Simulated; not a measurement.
System: interstitial Be in 4H silicon carbide (charge state +2). Level of theory: PBE, PAW (plane waves to 420 eV).

72-site cell at the relaxed PBE lattice, the Γ point alone, smearing 0.01 eV, spin-restricted, no finite-size correction. Static, classical nuclei. The charge state is imposed; whether it is stable for some Fermi level was not computed. Sites that were not tried may lie lower.

Barriers: single points on a 2×2×2 k-point mesh shifted by half a step along c at the bands' geometries (they differ from the bands' own by up to 0.14 eV, and are uncertain by about as much).

The step: Be moves alone to another site. Atoms about the jump, Cartesian Å from the middle of the jump, before and after:

```
atom     x0     y0     z0     x1     y1     z1
----  -----  -----  -----  -----  -----  -----
Be1   -1.55   0.00   0.00   1.55   0.00   0.00
C2    -0.05  -0.86   0.60   0.05  -0.86   0.60
Si3    0.07   0.94   1.32  -0.07   0.94   1.32
C4     1.56   1.79   0.62   1.55   1.73   0.60
Si5    0.07  -0.93  -1.35  -0.07  -0.93  -1.35
Si6    1.55   1.79  -1.28   1.55   1.86  -1.35
C7     1.56   0.01  -1.91   1.55   0.00  -1.84
Si8   -1.55   1.86  -1.35  -1.55   1.79  -1.28
C9    -1.55   1.73   0.60  -1.56   1.79   0.62
C10   -1.55   0.00  -1.84  -1.56   0.01  -1.91
C11    0.01   2.69  -1.91  -0.01   2.69  -1.91
```

Question: Predict the transition state.

Answer: 
```
atom      x      y      z
----  -----  -----  -----
Be1    0.09   0.81  -0.53
C2     0.00  -0.84   0.59
Si3   -0.02   0.90   1.48
C4     1.49   1.75   0.59
Si5   -0.02  -1.06  -1.37
Si6    1.66   1.86  -1.36
C7     1.50   0.01  -1.86
Si8   -1.63   1.83  -1.33
C9    -1.51   1.75   0.61
C10   -1.52  -0.01  -1.87
C11    0.01   2.65  -1.88
```
It lies 2.42 eV above the start and 2.42 eV above the end. The saddle point's order was not checked, and it lies on a symmetry element of the cell, where a band can be held.
